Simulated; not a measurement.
Be2C (antifluorite type), cell Be64C32, started from the crystal [in the run: it stayed crystalline; mean temperature 307 K (target 300 K); density 2.42 g/cm³], 300 K. 24 frames were taken from MD with PBE and computed both with PBE and with the machine-learned potential CHGNet 0.3.0 run with ASE.

| Quantity | Value |
|---|---|
| plane-wave cutoff | 420 eV |
| k-points | Γ only |
| Fermi-Dirac width | 0.026 eV |
| spin | not polarised; no spin-orbit coupling |

Preparation at the same level, by Langevin dynamics: warm 0.04 ps from 600 K to 300 K; settle 1.50 ps at 300 K, volume free; hold 0.25 ps at 300 K. A crystal that survives a few picoseconds in a small periodic cell needn't be the stable phase at this temperature. Nuclei are classical, so zero-point motion is missing. On the run's last frame a denser k-mesh moved the forces by 0.032 eV/Å rms, the static pressure by -0.73 GPa and the free energy by -41 meV/atom, which is about how far such values are converged. Warnings of the run: stress scf threshold loose, symmetry auto disabled.

### Question
Is the potential accurate for this state? Give its errors.

### Answer

```json
{
 "rms force component in DFT": "0.61 eV/Å",
 "rms force difference, CHGNet less DFT": "0.363 eV/Å",
 "relative_force_difference": "59 %",
 "slope of CHGNet against DFT forces": "0.41",
 "rms_difference_of_relative_energies": "1.2 meV/atom",
 "spread of DFT energies over the frames": "2.0 meV/atom",
 "static pressure, CHGNet less DFT": "-1.61 GPa",
 "force_difference_by_element": "Be 0.343, C 0.400 eV/Å"
}
```
Forces are off by 59 % of their rms size; a slope under 1 means that the potential is too soft. The potential was trained on another code's PBE and PBE+U relaxation paths of database crystals (MPtrj), so part of the difference is that of settings: a denser k-mesh moves the DFT forces of one frame by 0.032 eV/Å rms and its pressure by -0.73 GPa.
